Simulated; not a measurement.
Si (diamond structure, lowered to I4_1/amd by the stress; not the β-tin phase), PBE with spin-orbit coupling, rigid bands: Condition of this run: biaxial stress in (001) of 1.8 GPa (compression positive) (the target of the relaxation). band gap 0.44 eV, N_c = 2.06e19 cm⁻³ and N_v = 1.07e19 cm⁻³ at 300 K, conductivity masses along z (a = (0.00, 2.69, 2.74) Å; b = (2.69, 0.00, 2.74) Å; c = (2.69, 2.69, 0.00) Å) of 0.214 mₑ (electrons) and 0.339 mₑ (holes). Take k_BT = 0.02585 eV.

Question: What thermal injection velocity √(2k_BT/πm) limits a ballistic channel along the direction named?

Answer: 1.16e7 cm/s for electrons and 9.24e6 cm/s for holes, a ratio of √(m_h/m_e) = 1.26, for dilute carriers.

Question: Find the intrinsic carrier density and the intrinsic Fermi level.

Answer: n_i = √(N_c N_v) exp(−E_g/2k_BT) = 1.48e19 × exp(−8.51) = 3.0e15 cm⁻³. The level lies (k_BT/2) ln(N_v/N_c) = -8 meV from mid-gap (positive towards the conduction band). Each 0.1 eV added to the gap lowers n_i by a factor of 6.9.

Question: A film of it is 5 nm thick, with its normal along the direction named. Estimate the confinement energies in an infinite well.

Answer: ħ²π²/(2m t²) = 0.376 eV·nm²/(m/mₑ × t²) gives 70.3 meV for electrons and 44.4 meV for holes, so the gap would widen to about 0.55 eV. Finite barriers and nonparabolic bands lower this, and with several valleys or bands at the same edge energy the heaviest mass along the normal sets the lowest level, not this average.

Rigid, parabolic bands with the computed gap, which PBE makes too small in silicon, so that n_i comes out far too high; masses take one relaxation time for all states. Geometry: cell and atoms relaxed with PBEsol.
